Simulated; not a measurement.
SrTiO$_{3}$ under load (space group P4/mmm), the program with PBEsol, rigid bands. Condition of this run: biaxial strain xx = yy = +3 %, z clamped, with the atoms held at the ideal centrosymmetric perovskite sites (no polar shifts or octahedral tilts, though such tension favours an in-plane polar distortion). Band gap 1.70 eV, N_c = 3.81e19 cm⁻³ and N_v = 2.17e20 cm⁻³ at 300 K, conductivity masses along x (a = (4.01, 0.00, 0.00) Å; b = (0.00, 4.01, 0.00) Å; c = (0.00, 0.00, 3.89) Å) of 0.515 mₑ (electrons) and 2.05 mₑ (holes). Take k_BT = 0.02585 eV.

Q: Find the intrinsic carrier density and the intrinsic Fermi level.

A: n_i = √(N_c N_v) exp(−E_g/2k_BT) = 9.09e19 × exp(−32.88) = 4.8e5 cm⁻³. The level lies (k_BT/2) ln(N_v/N_c) = 22 meV from mid-gap (positive towards the conduction band). Each 0.1 eV added to the gap lowers n_i by a factor of 6.9.

Q: What thermal injection velocity √(2k_BT/πm) limits a ballistic channel along the direction named?

A: 7.50e6 cm/s for electrons and 3.76e6 cm/s for holes, a ratio of √(m_h/m_e) = 2.00, for dilute carriers.

Q: A film of it is 2 nm thick, with its normal along the direction named. Estimate the confinement energies in an infinite well.

A: ħ²π²/(2m t²) = 0.376 eV·nm²/(m/mₑ × t²) gives 183 meV for electrons and 45.9 meV for holes, so the gap would widen to about 1.93 eV. Finite barriers and nonparabolic bands lower this, and with several valleys or bands the heaviest mass along the normal sets the lowest level, not this average.

Rigid bands with the computed gap, which PBEsol puts well below the real one, so the real intrinsic density is lower by many orders of magnitude; masses take one relaxation time for all states. Spin-orbit coupling is left out; where it splits the top of the valence band, N_v and the p-type Seebeck coefficient come out somewhat high without it.
